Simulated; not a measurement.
**(Ga,In)(As,P) alloys, zinc blende start, 32-atom cells**

Cells and atoms relaxed. Order is of the mixed sites (0 random, negative unlike neighbours favoured); cells of high symmetry are ordered arrangements. Sheared cells and those that changed their type are left out. Enthalpies are against end members in the zinc blende type.

Calculation: PBE (plane waves to 420 eV, PAW). No spin–orbit coupling; PBE gaps are too small against experiment.

```json
[
 {"site fractions": "(1) Ga 0.312, In 0.688, As 0.188, P 0.812", "space group": "P1", "order in the first shell": "-0.07", "volume (Å³/atom)": "25.12", "mixing enthalpy (meV a site of the first mixed sublattice)": "40", "PBE gap (eV)": "0.42"},
 {"site fractions": "(2) Ga 0.562, In 0.438, As 0.562, P 0.438", "space group": "P1", "order in the first shell": "-0.06", "volume (Å³/atom)": "24.80", "mixing enthalpy (meV a site of the first mixed sublattice)": "45", "PBE gap (eV)": "0.21"},
 {"site fractions": "(3) Ga 0.812, In 0.188, As 0.750, P 0.250", "space group": "P1", "order in the first shell": "-0.09", "volume (Å³/atom)": "23.96", "mixing enthalpy (meV a site of the first mixed sublattice)": "32", "PBE gap (eV)": "0.23"},
 {"site fractions": "(4) Ga 0.812, In 0.188, As 0.750, P 0.250", "space group": "P1", "order in the first shell": "-0.03", "volume (Å³/atom)": "23.94", "mixing enthalpy (meV a site of the first mixed sublattice)": "33", "PBE gap (eV)": "0.22"},
 {"site fractions": "(5) Ga 0.812, In 0.188, As 0.750, P 0.250", "space group": "R3m", "order in the first shell": "-0.23", "volume (Å³/atom)": "23.98", "mixing enthalpy (meV a site of the first mixed sublattice)": "40", "PBE gap (eV)": "0.21"},
 {"site fractions": "(6) Ga 0.812, In 0.188, As 0.750, P 0.250", "space group": "P1", "order in the first shell": "-0.03", "volume (Å³/atom)": "23.97", "mixing enthalpy (meV a site of the first mixed sublattice)": "27", "PBE gap (eV)": "0.27"}
]
```
